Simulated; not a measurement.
Ca (Fm-3m), PBEsol, DFPT electron-phonon coupling, linearised Boltzmann equation: phonon-limited resistivity 9.73 μΩ·cm at 300 K, 12.7 μΩ·cm at 400 K.

**Question.** What is the classical skin depth at 10 GHz (nonmagnetic, μ₀ = 1.257×10⁻⁶ H/m)?

**Answer.** δ = √(ρ/(π f μ₀)) = 1570 nm.

**Question.** What temperature coefficient of resistance follows, and how does it compare with 1/T?

**Answer.** (ρ₄₀₀ − ρ₃₀₀)/(100 K × ρ₃₀₀) = 3.05×10⁻³ K⁻¹, against 1/T = 3.33×10⁻³ K⁻¹ for a resistivity proportional to T. Impurities would add a constant and lower it.

**Question.** Estimate the electronic thermal conductivity at 300 K by the Wiedemann-Franz law (L₀ = 2.44×10⁻⁸ W·Ω/K²).

**Answer.** L₀T/ρ = 2.44×10⁻⁸ × 300/(9.73×10⁻⁸) = 75.2 W/(m·K). Inelastic scattering puts the true Lorenz number somewhat under L₀ near and below the Debye temperature.

A metal at this level (no band gap). The calculated resistivity is far above that measured for pure calcium, so the skin depth here is too long and the thermal conductivity too low. Only scattering by harmonic phonons is included (no impurities, grain boundaries, electron-electron scattering or thermal expansion). Spin-orbit coupling is left out. The run warned that the eigensolver left some states short of its tolerance. Halving the electron mesh (28x28x28) moves the resistivity by up to 7 % at 300 K. Smearing 0.20 eV; phonons on a 4x4x4 q mesh, which this run doesn't test.
